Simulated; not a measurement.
Amorphous In24O37Be, 62 atoms at 6.52 g/cm³, one PBE-relaxed geometry, zone centre. Methods: PBE, scalar-relativistic without spin-orbit coupling; r2SCAN, scalar-relativistic without spin-orbit coupling; HSE06, scalar-relativistic without spin-orbit coupling. Plane waves to 420 eV (r2SCAN 500 eV); exact exchange is cut at the cell's faces. At PBE the levels at the filled edge of the gap are localised (band-tail or defect states), and the nearest spread-out levels lie 0.8 eV apart at the zone centre. The spacings are values of this cell and mesh. All rungs ran without spin polarisation.

Preparation: random packing, a CHGNet melt and quench, and a DFT relaxation. O atoms were pushed apart under 1.9 Å during the dynamics, to hinder bonds among them. The hot cell was widened where its pressure passed 15 GPa and brought back towards the set density. It is the lowest in DFT energy of 2 quenches. It is a model cell: composition and starting density were chosen by hand, and all elements were melted together. No dispersion term was used. Its density started from a set value of 6.42 and ended at 6.52 g/cm³. The quench (nominally 280 K/ps over its main leg) was far faster than any real one, so the model tends to hold more defects than a real film. One small periodic cell is one sample of the glass; other quenches scatter about these values. Volume and shape were free in the relaxation.

The relaxation ran on the zone centre alone. At PBE the level gap is 0.30 eV on a 2×2×2 Γ-centred mesh, and the spacing at the zone centre alone 0.35 eV.

Problem. What zone-centre spacing does r2SCAN give, roughly?

Solution. 0.73 eV (+0.38 eV against PBE).

Problem. What zone-centre spacing does HSE06 give, roughly?

Solution. 1.67 eV (+1.33 eV against PBE).

The highest filled and the lowest empty state spread over these numbers of atoms (participation numbers): PBE: 4.6 and 57.6; r2SCAN: 3.7 and 58.8; HSE06: 3.8 and 58.6.
